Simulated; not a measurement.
**GeS: stacking variants**

The parent structure is GeS in the GeS type structure (space group Pnma, No. 62; layered, stacked along the Cartesian x axis).

```
GeS
1.0
   10.66092     0.00000     0.00000
    0.00000     3.68123     0.00000
    0.00000     0.00000     4.35573
Ge S
4 4
Direct
  0.62456   0.75000   0.63494
  0.87544   0.25000   0.13494
  0.37544   0.25000   0.36506
  0.12456   0.75000   0.86506
  0.34932   0.75000   0.99502
  0.15068   0.25000   0.49502
  0.65068   0.25000   0.00498
  0.84932   0.75000   0.50498
```

Each stacking is fully relaxed; a/√3 is a third of the long diagonal of a hexagonal layer's cell, and shifts in brackets are in units of the in-plane vectors.

Method: PBE-D3(BJ) (PAW, scalar-relativistic without spin-orbit coupling).

Notes on the quantities. gap character: in this cell's own zone, which can be folded.

```csv
variant,band gap,gap character,shortest interatomic distance
base,1.24 eV,–,246.2 pm
"one layer a cell, next layer shifted by [1/2, 0], start Cmc2_1",1.01 eV,direct at Y,244.1 pm
"one layer a cell, next layer shifted by [1/2, 1/2], start Imm2",0.25 eV,"indirect, G₀–X (12 % along) → X",242.2 pm
"one layer a cell, next layer shifted by [0, 1/2], start Ama2",0.57 eV,"indirect, Y–F₀ (88 % along) → Y",242.1 pm
"one layer a cell, next layer not shifted, start Pmn2_1",1.04 eV,"indirect, Γ–Z (78 % along) → S–Y (18 % along)",249.0 pm
"two layers a cell, second turned by 180° and not shifted, start Pnnm",0.62 eV,"indirect, Γ–X (67 % along) → Γ",242.0 pm
```

No phonon test of stability was made. The program warned that a D3 coordination switch lies within reach, so dispersion energies are less smooth here. A zero or small gap of GeS can be the functional's error rather than a property of the material. k-point labels follow each cell's own Brillouin zone.
